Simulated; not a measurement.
# NiMoP: response to strain

Start from NiMoP (space group P-62m, No. 189; a = 5.794 Å, c = 3.708 Å; non-magnetic). Axes: x lies along a and z along c of the hexagonal cell.

Strains are applied to the cell and any free atomic positions relax; under biaxial strain the out-of-plane vector relaxes too.

Calculations: unnamed code, PBEsol, PAW, cutoff 420 eV, scalar-relativistic without spin-orbit coupling.

Notes on the quantities. pressure: mean of the normal stresses, compression positive.

```csv
variant,pressure,shortest interatomic distance
base,0.0 GPa,2.211 Å
"biaxial strain +0.30 %, plane normal [001], relaxed out of plane",-0.7 GPa,2.218 Å
"biaxial strain +1.29 %, plane normal [001], relaxed out of plane",-2.9 GPa,2.240 Å
isotropic strain −3.34 %,34.3 GPa,2.148 Å
uniaxial strain ε_yy = +3.63 %,(withheld),(withheld)
```

**Question.** Complete the table.

**Answer.** 
- uniaxial strain ε_yy = +3.63 %, pressure: -8.6 GPa
- uniaxial strain ε_yy = +3.63 %, shortest interatomic distance: 2.215 Å

Without a gap, meshes like the base's 9×9×13 leave anisotropic stresses uncertain by several tenths of a GPa, and small strain energies with them. No phonon test of stability was made. Seeded moments were not kept for the base. All final runs are without spin polarisation. An odd electron count without spin: NiMoP.
